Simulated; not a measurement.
Functionals compared on the (100) surface of tetragonal CuAl2 in its 1x1 cell (cut with top plane 2 Cu, bottom plane 2 Cu), outermost plane spacing 0.96 Å in the ideal cut (one of several cuts of this face), with 2 Cu a cell over the bulk's ratio, in the program (plane waves, PAW). The structure was relaxed with PBE; the other rows are single points on it. Cutoff 420 eV (500 eV for r2SCAN).

Slab: 26 atoms, Al16Cu10, 12.1 Å thick at the start; k 8x6x1, smearing 0.1 eV, dipole-corrected; all atoms relaxed; held to the start's symmetry, so lower structures may exist; no spin, no spin-orbit, no U. These notes are the PBE run's.

```csv
functional,work function of the top face (eV),rough cost of the single point
PBE,4.30,–
LDA,4.57,about 4 core-minutes (a rough figure)
PBEsol,4.39,around 5 core-minutes (rough)
RPBE,4.17,very roughly 4 core-minutes
r2SCAN,4.34,about 8 core-minutes (a rough figure)
```

The program is an electronic-structure code.
